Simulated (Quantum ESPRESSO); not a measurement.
Quantum ESPRESSO run on KTaO3 (Pm-3m, 5 atoms in the cell): self-consistent single point.

Computed with BLYP, PseudoDojo standard norm-conserving (PBE) pseudopotentials (plane waves; Quantum ESPRESSO).

```xyz
5
Lattice="3.9413 0.0000 0.0000 0.0000 3.9413 0.0000 0.0000 0.0000 3.9413" Properties=species:S:1:pos:R:3 pbc="T T T"
K      1.9707     1.9707     1.9707
Ta     0.0000     0.0000     0.0000
O      0.0000     1.9707     0.0000
O      1.9707     0.0000     0.0000
O      0.0000     0.0000     1.9707
```

Reference input (self-consistent single point, DFT, PBEsol, plane waves, PseudoDojo standard norm-conserving (PBESOL) pseudopotentials): ecutwfc = 85 Ry; occupations = smearing; smearing = fd; degauss = 0.0036749 Ry; potentials = {K: K.upf, Ta: Ta.upf, O: O.upf}; K_POINTS = automatic 8 8 8 0 0 0; conv_thr = 1e-10 Ry; mixing_beta = 0.4. This run's input differs from it in these lines:

```diff
@@ -17,2 +17,3 @@
  degauss = 0.0036749
+ input_dft = 'blyp'
 /
```

Its files differ too (potentials: PseudoDojo standard norm-conserving (PBE)).

Output (repeated stretches shortened):

```
     Self-consistent Calculation

     iteration #  1     ecut=    85.00 Ry     beta= 0.40

     total energy              =    -289.13525059 Ry
     estimated scf accuracy    <       1.83673689 Ry

     iteration #  2     ecut=    85.00 Ry     beta= 0.40

     total energy              =    -289.61503358 Ry
     estimated scf accuracy    <       0.15741508 Ry

     iteration #  3     ecut=    85.00 Ry     beta= 0.40

     total energy              =    -289.64206137 Ry
     estimated scf accuracy    <       0.01318526 Ry

   [... 6 blocks of this kind left out ...]

     iteration # 10     ecut=    85.00 Ry     beta= 0.40

     total energy              =    -289.64397520 Ry
     estimated scf accuracy    <          1.9E-10 Ry

     iteration # 11     ecut=    85.00 Ry     beta= 0.40
     End of self-consistent calculation

     the Fermi energy is    10.9369 ev

!    total energy              =    -289.64397520 Ry
     estimated scf accuracy    <          7.0E-12 Ry
     smearing contrib. (-TS)   =      -0.00000000 Ry
     internal energy E=F+TS    =    -289.64397520 Ry

     convergence has been achieved in  11 iterations

     Forces acting on atoms (cartesian axes, Ry/au):

     atom    1 type  1   force =     0.00000000    0.00000000    0.00000000
   [... zero for the other atoms too ...]

     Total force =     0.000000     Total SCF correction =     0.000000

          total   stress  (Ry/bohr**3)                   (kbar)     P=      178.25
   0.00121173   0.00000000   0.00000000          178.25        0.00        0.00
   0.00000000   0.00121173   0.00000000            0.00      178.25        0.00
   0.00000000   0.00000000   0.00121173            0.00        0.00      178.25

   JOB DONE.
```

The run converged in 11 iterations. Against the reference run the pressure goes from 5.84 to 17.83 GPa and the gap on the mesh goes from 2.223 to 2.357 eV.

The starting cell comes from a database of computed structures (which also holds hypothetical and non-ambient phases and stackings), without a prior relaxation at this level. Its lattice was rescaled by a random factor within 2.5 % of one. Spin-orbit coupling is off. With a pressure of about 18 GPa the cell is away from its equilibrium volume at this level.

Cost on one core of a shared machine: roughly 60 s.
